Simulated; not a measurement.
SbSI (within 0.1 Å of Pnma, No. 62, 12 atoms in the cell; start mp-973217) was calculated with PBE0 (plane waves, PAW).

Run with plane-wave cutoff 460 eV, 4×6×2 k mesh (along the axes of the cell as run), Fermi–Dirac smearing 0.01 eV, scalar-relativistic PAW data made under PBE.

Cell (relaxed with PBEsol):

```xyz
12
Lattice="9.4179 0.0000 0.0067 0.0000 4.0451 0.0000 -0.0240 0.0000 10.1511" Properties=species:S:1:pos:R:3 pbc="T T T"
Sb     0.7359     3.0338     8.7525
Sb     8.6580     1.0113     1.4054
Sb     3.9436     3.0338     3.6764
Sb     5.4503     1.0113     6.4815
S      7.9426     3.0338     9.9399
S      1.4513     1.0113     0.2179
S      6.1485     3.0338     4.8683
S      3.2454     1.0113     5.2896
I      0.5475     3.0338     3.3588
I      8.8464     1.0113     6.7991
I      4.1310     3.0338     8.4345
I      5.2629     1.0113     1.7234
```

Q: What does this level give for the band gap, smallest direct gap on the k points sampled and Γ–Γ gap?

A: 
* **band gap**: 2.67 eV (on the SCF k mesh)
* **smallest direct gap on the k points sampled**: 2.82 eV
* **Γ–Γ gap**: 2.89 eV

Note: cell and atoms aren't relaxed at this level (pressure 0.7 GPa).

Spin–orbit coupling is not included.

Static lattice: no zero-point or thermal effects.

This cell is not the measured Pnma phase of SbSI: it shares the space group, but its chains are packed differently and less densely.
